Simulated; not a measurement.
Output of an unnamed-code run (abridged):

```
WARN output.stress: scf.convergence.dr2_threshold = 1e-7 eV (the SCF's general default) is looser than the 1e-9 eV advised for a printed stress (1e-10 eV for …
WARN output.stress: scf.exx.energy_threshold = 1e-6 eV is looser than the 1e-7 eV advised for a stress under a hybrid functional (1e-8 eV for each atom of the …
WARN dft: RAYON_NUM_THREADS=1 ignored (pool sized by the plan → 1); use --threads N
Pseudopotentials: kind: paw
Pseudopotential: Si, paw, valence charge 4
Pseudopotential: Ge, paw, valence charge 14
Pseudopotential: N, paw, valence charge 5
Pseudopotential: O, paw, valence charge 6
Crystal: 10 atoms, lattice volume = 123.165 Å³
Basis set: ecut = 420.4159175005146 eV, 2419 PW (Γ), exchange–correlation on 72×72×72 points (8 copies of the dense FFT grid, shifted against one another)
Bands: 44, of which v1, the nominal top of the filled ones, is band 34 counted from 1 (33 counted from 0)
Symmetry: 2 space group operations
Space group: P21 (ITA 4), of the structure as read, at distance tolerance 5.0e-5 Å
k-points: 10 of 27 (time reversal used)
PAW frozen core: Si, regenerated for the run's functional, and the local potential with it
PAW frozen core: Ge, regenerated for the run's functional, and the local potential with it
PAW frozen core: N, regenerated for the run's functional, and the local potential with it
PAW frozen core: O, regenerated for the run's functional, and the local potential with it
Initial density: superposition of atomic densities (neutral atoms: chi_scale 0, normalization atom), corrected by the library's trained network
Initial wavefunctions: pseudopotential atomic-orbital guess
Eigensolver: davidson
Functional: x = pbe(κ = 0.804, μ = 0.2195149727645171), c = pbe(β = 0.06672455060314922), warm-up for x = pbe(κ = 0.804, μ = 0.2195149727645171) + 0.25 (exact − pbe) at short range (hse, ω = 0.20786987370883472 Å⁻¹), c = pbe(β = [...]
   [... inner SCF lines left out ...]
SCF 1 stopped early in 2 iterations: F = -12537.820077 eV  dr2 = 1.32e-3
Functional: x = pbe(κ = 0.804, μ = 0.2195149727645171) + 0.25 (exact − pbe) at short range (hse, ω = 0.20786987370883472 Å⁻¹), c = pbe(β = 0.06672455060314922); HSE06 as pw.x's `hse` composes it (authors' and Libxc's form: `xc: wpbeh`)
Exchange kernel: α = 0.2500, screened, ω = 0.2079 Å⁻¹, Wigner–Seitz truncation, v(0) = 1029.3987 eV·Å³, q-mesh 3×3×3, nearest image of the exchange supercell L = 14.77 Å, pair-density grid 24×24×24, without the augmentation charges, whose exchange [...]
SCF 2 stopped early in 7 iterations: F = -12540.568393 eV  dr2 = 2.37e-6
hybrid outer 1: dexx = +2.702e-2 eV, tail = 1.02e-4 eV
Exchange kernel: α = 0.2500, screened, ω = 0.2079 Å⁻¹, Wigner–Seitz truncation, v(0) = 1029.3987 eV·Å³, q-mesh 3×3×3, nearest image of the exchange supercell L = 14.77 Å, pair-density grid 24×24×24, without the augmentation charges, whose exchange [...]
SCF 3 converged in 5 iterations: F = -12540.568585 eV  dr2 = 1.11e-9
hybrid outer 2: dexx = +7.309e-7 eV, tail = 3.25e-8 eV, Δε = 1.76e-3 eV (about 4.52e-5 eV left of the loop's levels), ΔF = 1.13e-2 eV/Å (tail 1.40e-3)
Exchange kernel: α = 0.2500, screened, ω = 0.2079 Å⁻¹, Wigner–Seitz truncation, v(0) = 1029.3987 eV·Å³, q-mesh 3×3×3, nearest image of the exchange supercell L = 14.77 Å, pair-density grid 24×24×24, without the augmentation charges, whose exchange [...]
SCF 4 converged in 2 iterations: F = -12540.568585 eV  dr2 = 6.09e-10
hybrid outer 3: dexx = +4.050e-10 eV, tail = 1.40e-9 eV, Δε = 4.19e-5 eV (about 1.50e-5 eV left of the loop's levels), ΔF = 1.08e-4 eV/Å (tail 9.77e-5)
hybrid SCF converged: 3 outer / 14 inner (+2 warm-up), last move |dexx| = 4.05e-10 eV, tail = 1.40e-9 eV
Stability not checked (fock_operator)
Free energy (F): -12540.568585 eV
Frozen-core exchange: fock
Harris-Foulkes:  -12540.568585 eV  (|F-HF|=5.17e-10)
Internal energy: -12540.568585 eV  (E = F + TS)
E sigma→0 (E₀):  -12540.568585 eV
Fermi energy:    8.016159 eV
--- Per-component energies (eV) ---
  E_band       = -532.974164
  E_kinetic    = 1211.755120
  E_local      = -7742.434929  (includes V_loc(G=0)·N_el)
  E_nonlocal   = 1172.894052
  E_hartree    = 3252.037794
  E_xc         = -527.459624
  E_vxc        = -579.186049  (∫ρ·V_xc dr)
  E_exx        = -218.110180  (= α·E_x^exact, valence–valence)
  E_paw        = -5817.983154  (= ΣΔE_a)
  E_vpaw       = -663.863295  (= ΣTr[D̂ρ^β])
  E_aug_tail   = 0.005836  (compensation charges beyond the density's cutoff)
  E_ewald      = -3870.282614
  E_core_change = -0.990886  (= ΣΔE_core)
  E_smearing   = -0.000000  (= −TS)
  E_closure    = 0.000001  (closes the sum)
  Σ components = -12540.568585   (vs F -12540.568585, Δ=0.00e0)
--- Forces (eV/Å), atoms counted from 1 ---
  atom   1  Si    -0.04984465     0.00961111    -0.03162350
  atom   2  Si     0.04984465     0.00961111     0.03162350
  atom   3  Ge    -0.04232741    -0.03588895     0.01731578
  atom   4  Ge     0.04232741    -0.03588895    -0.01731578
  atom   5  N     -0.07921521    -0.03260268    -0.12006918
  atom   6  N      0.07921521    -0.03260268     0.12006918
  atom   7  N      0.17232928     0.08719362     0.03802628
  atom   8  N     -0.17232928     0.08719362    -0.03802628
  atom   9  O      0.18673941    -0.02831576    -0.09757707
  atom  10  O     -0.18673941    -0.02831576     0.09757707
  max |Σ_I F_I| component: 5.33e-6 eV/Å
--- Stress (GPa, compression-positive) ---
        4.996836       0.000000       0.009669
        0.000000       5.390792       0.000000
        0.009673       0.000000       5.334068
  P = ⅓ Tr σ = 5.2406 GPa (52.406 kbar)
  The stress holds the Pulay correction. Without it, at fixed plane waves, as pw.x and ABINIT print it: P = 4.8770 GPa
--- Band table (eV; the first three rows and the last of 10) ---
  k-point 0: bands = ["-21.3723", "-21.3682", "-21.3345", "-21.2968", "-21.2476", "-21.2117", "-21.1349", "-21.1206", "-21.1008", "-21.0936", "-15.5289", "-14.9509", "-12.2520", "-10.3940", "-10.1977", "-10.0637", "-4.4025", "-4.0628", "-3.6107", [...]
  k-point 1: bands = ["-21.3779", "-21.3661", "-21.3322", "-21.2962", "-21.2476", "-21.2120", "-21.1344", "-21.1203", "-21.1008", "-21.0945", "-15.3505", "-14.9821", "-12.2142", "-11.4940", "-9.9587", "-9.6525", "-4.4505", "-3.3948", "-2.7510", [...]
  k-point 2: bands = ["-21.3732", "-21.3726", "-21.3181", "-21.3009", "-21.2415", "-21.2237", "-21.1261", "-21.1176", "-21.1044", "-21.1018", "-15.3577", "-15.0675", "-11.9234", "-10.9232", "-10.2432", "-10.1499", "-4.7933", "-4.7275", "-1.9981", [...]
  k-point 9: bands = ["-21.3760", "-21.3715", "-21.3172", "-21.3008", "-21.2413", "-21.2238", "-21.1259", "-21.1178", "-21.1043", "-21.1020", "-15.1559", "-15.0151", "-12.4219", "-11.1552", "-10.2539", "-10.1137", "-4.0420", "-3.8018", "-2.4062", [...]
```

The structure:

```xyz
10
Lattice="5.2944 0.0000 0.0000 0.0000 4.9238 0.0000 -2.3992 0.0000 4.7247" Properties=species:S:1:pos:R:3 pbc="T T T"
Si     2.2786     1.5482     2.4479
Si     0.6166     4.0101     2.2768
Ge    -0.3183     1.5566     0.8299
Ge     3.2135     4.0184     3.8947
N      0.0438     3.3242     0.8202
N      2.8515     0.8623     3.9044
N      2.0773     3.2235     2.7153
N      0.8179     0.7616     2.0094
O      3.3220     1.1995     1.2660
O     -0.4267     3.6614     3.4586
```

**Question.** Reconstruct the input of this run.

**Answer.** Other spellings and defaults could give the same log, and not every line can be read from it. The input that was run (DFT, HSE06, plane waves, default PAW files made with PBE):

Unnamed-code input:
```yaml
crystal:
  lattice:
    - [5.294438, 0.000000, 0.000000]
    - [0.000000, 4.923768, 0.000000]
    - [-2.399213, 0.000000, 4.724652]
  atoms:
    - { symbol: Si, position_ang: [2.278645, 1.548230, 2.447889] }
    - { symbol: Si, position_ang: [0.616580, 4.010114, 2.276763] }
    - { symbol: Ge, position_ang: [-0.318257, 1.556551, 0.829932] }
    - { symbol: Ge, position_ang: [3.213482, 4.018435, 3.894720] }
    - { symbol: N, position_ang: [0.043771, 3.324183, 0.820247] }
    - { symbol: N, position_ang: [2.851454, 0.862299, 3.904405] }
    - { symbol: N, position_ang: [2.077276, 3.223492, 2.715258] }
    - { symbol: N, position_ang: [0.817949, 0.761608, 2.009394] }
    - { symbol: O, position_ang: [3.321953, 1.199528, 1.266018] }
    - { symbol: O, position_ang: [-0.426728, 3.661412, 3.458634] }
basis:
  ecutwfc: 30.9 Ry
kpoints:
  mp_grid:
    grid: [3, 3, 3]
hamiltonian:
  xc: hse06
  pseudopotentials:
    kind: paw
scf:
  occupations:
    method: fermi_dirac
    width: 0.0007 Ry
output:
  forces: true
  eigenvalues: true
  stress: true
```

The starting cell comes from a database of computed structures (which also holds hypothetical and non-ambient phases and stackings), without a prior relaxation at this level. Its lattice was rescaled by a random factor within 2.5 % of one. With a pressure of about 5 GPa the cell is away from its equilibrium volume at this level. The unnamed code's pressure includes its estimate of the finite-basis (Pulay) stress.

The unnamed code is a first-principles code.
